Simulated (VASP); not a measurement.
# BP: energy against volume

BP (zinc blende, F-43m, 11.312 Å³/atom and stress up to 0.02 GPa in the relaxed cell, cube axes along x, y and z) under an equal strain ε along all three axes. LDA in VASP (plane waves, PAW), 600 eV, 12×12×12 Γ-centred mesh, Gaussian smearing 0.05 eV; ions are relaxed, or left where forces stay under 0.02 eV/Å, within the symmetry of each cell.

Here V stands for volume and E for E less E0.

```
volume (Å³/atom)  E less E0 (meV/atom)  pressure (GPa)
----------------  --------------------  --------------
10.647                           23.79           11.89
10.811                           13.24            8.64
10.976                            5.83            5.58
11.144                            1.47            2.70
11.312                            0.00           -0.02
11.483                            1.33           -2.57
11.655                            5.33           -4.97
11.829                           11.90           -7.22
12.005                           20.93           -9.33
12.361                               ?               ?
```

The 9 complete rows are fitted with the third-order Birch-Murnaghan form, a cubic in V^(-2/3), E against V. With u = V^(-2/3) - 0.199, the rows have u = 0.007625, 0.005530, 0.003475, 0.001435, -0.000555, -0.002530, -0.004468, -0.006380, -0.008267. Least squares gives E = 0.128 + 419.39·u + 353533·u² - 195250·u³. Residuals (row less fit): -0.004, 0.014, -0.016, 0.013, -0.004, -0.003, 0.001, 0.007, -0.003; standard error 0.012 (degrees of freedom: 5). Its minimum lies at u = -0.000593, so V0 = (0.198407)^(-3/2) = 11.32. There d²E/du² = 707800 and d³E/du³ = -1172000, so B0 = (4/9) × 11.32^(-7/3) × 707800 × 0.160218 = 175 GPa (the last factor turns the table's units into GPa).

Question: Predict the withheld E at V = 12.361 from the fit, and compare with the calculation.

Answer: u = -0.011947, so E = 0.128 + 419.39 × (-0.011947) + 353533 × (-0.011947)² - 195250 × (-0.011947)³ = 45.911 meV/atom. The calculation gives 45.97 meV/atom, 0.059 meV/atom above the prediction (0.1 % of the range of E in the table). The row lies outside the fitted rows, so this is an extrapolation. From the scatter of the fitted rows alone, a prediction at this place has a standard error of 0.049 meV/atom, so the miss is 1.2 times that.

Other structures, which can take over under pressure, weren't tried. The same form fitted to the pressure column gives B0' = 3.8. Rows are the converged runs of the series near zero and its far end; series whose fitted rows scatter by over a few per cent of the range, as at a crossing or softening among them, aren't shown in this form.
